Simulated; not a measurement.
Start of a relaxation of bcc Nb (0 0 1) on rock-salt PbTe (0 0 1) (film strained to the substrate, started from cuts of the bulks and a machine-learned relaxation; slabs Pb4Te4 and Nb12, which can lie off the formulas), prepared with a machine-learned potential:

```yaml
crystal:
  lattice:
    - [4.64655, 0.00000, 0.02436]
    - [0.00000, 4.64655, -0.07660]
    - [-1.42443, -2.32429, 23.26033]
  atoms:
    - { symbol: Pb, position: [0.07122, 0.07892, 0.20545] }
    - { symbol: Pb, position: [0.55165, 0.51853, 0.04793] }
    - { symbol: Pb, position: [0.11345, 0.37810, 0.49881] }
    - { symbol: Pb, position: [0.61265, 0.63769, 0.32858] }
    - { symbol: Te, position: [0.56846, 0.56847, 0.19110] }
    - { symbol: Te, position: [0.03253, 0.99859, 0.04840] }
    - { symbol: Te, position: [0.61539, 0.88363, 0.50710] }
    - { symbol: Te, position: [0.12086, 0.14118, 0.34105] }
    - { symbol: Nb, position: [0.65098, 0.97250, 0.65438] }
    - { symbol: Nb, position: [0.15085, 0.47228, 0.65358] }
    - { symbol: Nb, position: [0.63652, 0.42672, 0.58318] }
    - { symbol: Nb, position: [0.13713, 0.92716, 0.58324] }
    - { symbol: Nb, position: [0.68035, 0.06808, 0.80037] }
    - { symbol: Nb, position: [0.17740, 0.57116, 0.80030] }
    - { symbol: Nb, position: [0.66375, 0.52057, 0.72727] }
    - { symbol: Nb, position: [0.16432, 0.02119, 0.72724] }
    - { symbol: Nb, position: [0.72640, 0.14447, 0.94291] }
    - { symbol: Nb, position: [0.20800, 0.66314, 0.94282] }
    - { symbol: Nb, position: [0.69349, 0.61037, 0.87292] }
    - { symbol: Nb, position: [0.20107, 0.11780, 0.87269] }
```

All values below come from PBE (plane waves to 420 eV, PAW). Spin–orbit coupling is left out; the runs are not spin-polarised. Its k-point mesh 7×7×1, Fermi–Dirac width 0.05 eV.

Held fixed: cell quantities a, b, gamma; free forces relaxed under 0.04 eV/Å.

Task: What does it relax into, and how much energy is released?

Result: The energy falls by 1.200 eV, and the end has space group P1.

```yaml
crystal:
  lattice:
    - [4.64638, 0.00007, 0.04749]
    - [-0.00097, 4.64693, 0.04849]
    - [-1.30378, -1.71319, 22.33726]
  atoms:
    - { symbol: Pb, position: [0.00300, 0.88911, 0.20182] }
    - { symbol: Pb, position: [0.73810, 0.66096, 0.04711] }
    - { symbol: Pb, position: [0.10177, 0.47707, 0.48325] }
    - { symbol: Pb, position: [0.53536, 0.43030, 0.33815] }
    - { symbol: Te, position: [0.49857, 0.38439, 0.20173] }
    - { symbol: Te, position: [0.22893, 0.14894, 0.02561] }
    - { symbol: Te, position: [0.60479, 0.98544, 0.50577] }
    - { symbol: Te, position: [0.02950, 0.92599, 0.33882] }
    - { symbol: Nb, position: [0.64246, 0.03243, 0.65581] }
    - { symbol: Nb, position: [0.14241, 0.53181, 0.65421] }
    - { symbol: Nb, position: [0.62652, 0.50997, 0.58476] }
    - { symbol: Nb, position: [0.12444, 0.00872, 0.58507] }
    - { symbol: Nb, position: [0.67791, 0.08020, 0.80458] }
    - { symbol: Nb, position: [0.17902, 0.57917, 0.80484] }
    - { symbol: Nb, position: [0.65952, 0.55466, 0.72632] }
    - { symbol: Nb, position: [0.15919, 0.05426, 0.72656] }
    - { symbol: Nb, position: [0.71325, 0.13276, 0.94624] }
    - { symbol: Nb, position: [0.21844, 0.62657, 0.94631] }
    - { symbol: Nb, position: [0.69731, 0.60461, 0.87690] }
    - { symbol: Nb, position: [0.19595, 0.10320, 0.87546] }
```
